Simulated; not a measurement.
Worked example: self-consistent single point of CsGeI₃ (Cm, 5 atoms in the cell) in the unnamed code.

Method: LDA (PW92), default PAW files made with PBE (plane waves; the unnamed code).

```yaml
crystal:
  lattice:
    - [4.36642, -4.23686, 0.00000]
    - [4.36642, 4.23686, 0.00000]
    - [-0.32524, 0.00000, 6.13785]
  atoms:
    - { symbol: Cs, position: [0.91129, 0.91129, 0.59476] }
    - { symbol: Ge, position: [0.37265, 0.37265, 0.13414] }
    - { symbol: I, position: [0.41162, 0.41162, 0.58077] }
    - { symbol: I, position: [0.91993, 0.40881, 0.09324] }
    - { symbol: I, position: [0.40881, 0.91993, 0.09324] }
```

Reference input (self-consistent single point, DFT, LDA (PW92), plane waves, default PAW files made with PBE): basis.ecutwfc = 30.9 Ry; kpoints.mp_grid.grid = 3 3 3; hamiltonian.xc = lda; hamiltonian.pseudopotentials = {kind: paw} (the program's default PAW files); scf.occupations.method = fixed. This run's input differs from it in these lines:

Unnamed-code input:
```diff
@@ -16,3 +16,4 @@
   mp_grid:
-    grid: [3, 3, 3]
+    grid: [11, 11, 11]
+    shift: [0.5, 0.5, 0.5]
 hamiltonian:
```

The program printed (abridged):

```
SCF iter   1: F=—  HF=-31792.113535 eV  |F-HF|=—  |Δ(HF+E_count)|=         —  Δρ=3.69e-3  dr2=1.93e-2  ethr=1.77e-3  ⟨swp⟩=5.2  Hψ=56619  notcnv=0  defer=1931
all-band conjugate gradients solve this SCF's bands
preconditioner: auto → Resta (q_TF=auto, 2.263 Å⁻¹)
SCF iter   2: F=—  HF=-31792.106130 eV  |F-HF|=—  |Δ(HF+E_count)|=   7.40e-3  Δρ=2.09e-3  dr2=5.82e-3  ethr=2.61e-5  ⟨swp⟩=3.3  Hψ=29145  notcnv=0  defer=2196
   [... lines left out ...]
SCF iter   5: F=—  HF=-31792.105332 eV  |F-HF|=—  |Δ(HF+E_count)|=   3.01e-5  Δρ=7.20e-5  dr2=1.26e-5  ethr=1.26e-7  ⟨swp⟩=2.0  Hψ=29165  notcnv=0  defer=2161
SCF iter   6: F=—  HF=-31792.105325 eV  |F-HF|=—  |Δ(HF+E_count)|=   7.49e-6  Δρ=1.91e-5  dr2=1.60e-6  ethr=1.70e-8  ⟨swp⟩=2.0  Hψ=29118  notcnv=0  defer=2159
SCF iter   7: F=—  HF=-31792.105325 eV  |F-HF|=—  |Δ(HF+E_count)|=   1.03e-7  Δρ=5.78e-6  dr2=1.39e-7  ethr=2.16e-9  ⟨swp⟩=2.0  Hψ=23628  notcnv=0  defer=2156
SCF iter   8: F=-31792.105325 eV  HF=-31792.105325 eV  |F-HF|=1.73e-9  |Δ(HF+E_count)|=   5.38e-9  Δρ=1.41e-6  dr2=5.95e-9  ethr=1.35e-10  ⟨swp⟩=15.9  Hψ=97990  notcnv=0
SCF 1 converged in 8 iterations: F = -31792.105325 eV  dr2 = 5.95e-9
Free energy (F): -31792.105325 eV
Internal energy: -31792.105325 eV  (E = F + TS)
E sigma→0 (E₀):  -31792.105325 eV
Fermi energy:    4.147384 eV
--- Forces (eV/Å), atoms counted from 1 ---
  atom   1  Cs    -0.00401789     0.00000000     0.00074057
  atom   2  Ge     0.01202453     0.00000000    -0.01954979
  atom   3  I     -0.01250577     0.00000000     0.01209647
  atom   4  I      0.00227278    -0.00133280     0.00334134
  atom   5  I      0.00227278     0.00133280     0.00334134
--- Stress (GPa, compression-positive) ---
       -1.791082       0.000000      -0.010047
        0.000000      -1.818214       0.000000
       -0.010047       0.000000      -1.876914
  P = ⅓ Tr σ = -1.8287 GPa (-18.287 kbar)
  The stress holds the Pulay correction. Without it, at fixed plane waves, as pw.x and ABINIT print it: P = -1.8479 GPa
```

The run converged in 8 iterations. Against the reference run the free energy rises by 20.3 meV/atom, the pressure goes from -2.06 to -1.83 GPa, the largest force goes from 0.194 to 0.023 eV/Å and the gap on the mesh goes from 2.781 to 1.050 eV.

The starting cell comes from a database of computed structures (which also holds hypothetical and non-ambient phases and stackings), without a prior relaxation at this level. Its lattice was rescaled by up to half a per cent. One atom was moved a little off its site on purpose. Spin-orbit coupling is off. The unnamed code's pressure includes its estimate of the finite-basis (Pulay) stress. Both band edges lie at the zone corner (½, ½, ½), which the shifted 11 × 11 × 11 mesh holds and the Γ-centred 3 × 3 × 3 mesh misses, so the reference run's gap is far too large.

Cost on one core of a shared machine: roughly 4 min.
